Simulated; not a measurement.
**CH3 on the 1x1 (110) surface of bcc Mo, one in a 2x2 cell, started at the site 'hollow Mo-Mo-Mo'**

The numbers are results of PBE (plane waves to 420 eV, PAW), not measurements.

Slab: 20 atoms, 6.5 Å thick at the start under the adsorbate (thin: gaps and levels are the slab's own); k 6x6x1, smearing 0.1 eV, dipole-corrected; 8 atoms held, the rest relaxed; no symmetry held; no spin, no spin-orbit, no U, no dispersion correction. At the end it is bonded to 3 Mo. In PBE it is, or lies within 0.03 eV of, the lowest of the starts that converged.

| Item | Value |
|---|---|
| adsorption energy against CH4(g) − ½ H2(g) | 0.026 eV |
| work function of the top face | 3.68 eV |
| change of the work function | -0.91 eV |
| change of the step from the bottom to the top vacuum level, against the clean slab | -0.88 eV |
| energy released by relaxation | 0.45 eV |
| height of the binding atom over the mean of the host atoms within 0.3 Å of the top one | 1.738 Å |
| nearest host atoms of the binding atom | Mo at 2.29 Å, Mo at 2.44 Å, Mo at 2.45 Å |
| largest move of a host atom | 0.07 Å |
| cost | about 14 core-minutes (a rough figure) |

A negative adsorption energy means that the adsorbate is more stable on the surface than in its reference.
